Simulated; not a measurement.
The reference is SnO2 in the rutile structure (space group P4_2/mnm, No. 136; a = 4.828 Å, c = 3.238 Å).

The other end (x = 1) is SiO2 in the rutile structure (space group P4_2/mnm, No. 136): 8.05 Å³/atom, gap 5.04 eV.

Calculations: PBE, PAW, 420 eV (without spin-orbit coupling).

Before the change:

```
Item                             Value
-----------------------------  -------
Shortest interatomic distance  2.089 Å
```

One thing is altered: Si replaces 50.0 % of the Sn, ordered in a cell of 12 atoms (starting symmetry Pmn2_1) and fully relaxed.

Starting cell:

```yaml
crystal:
  lattice:
    - [0.00000, 0.00000, -3.03073]
    - [-4.51831, 0.00000, 0.00000]
    - [0.00000, 9.03662, 0.00000]
  atoms:
    - { symbol: Si, position: [0.00000, 0.00000, 0.00000] }
    - { symbol: Sn, position: [0.00000, 0.00000, 0.50000] }
    - { symbol: Sn, position: [0.50000, 0.50000, 0.25000] }
    - { symbol: Si, position: [0.50000, 0.50000, 0.75000] }
    - { symbol: O, position: [0.00000, 0.69342, 0.15329] }
    - { symbol: O, position: [0.00000, 0.69342, 0.65329] }
    - { symbol: O, position: [0.50000, 0.19342, 0.09671] }
    - { symbol: O, position: [0.50000, 0.19342, 0.59671] }
    - { symbol: O, position: [0.50000, 0.80658, 0.40329] }
    - { symbol: O, position: [0.50000, 0.80658, 0.90329] }
    - { symbol: O, position: [0.00000, 0.30658, 0.34671] }
    - { symbol: O, position: [0.00000, 0.30658, 0.84671] }
```

Question: Estimate the effect on the deviation of the volume from the linear, mixing energy and shortest interatomic distance.

Answer: The deviation of the volume from the linear (Vegard-type) interpolation comes out as -0.9 %; the mixing energy amounts to +144 meV/atom; the shortest interatomic distance shrinks by 0.3046 Å (2.089 Å → 1.785 Å).

Each cell is one ordered arrangement of few atoms, which overstates ordering effects compared with a random alloy. No phonon test of stability was made.
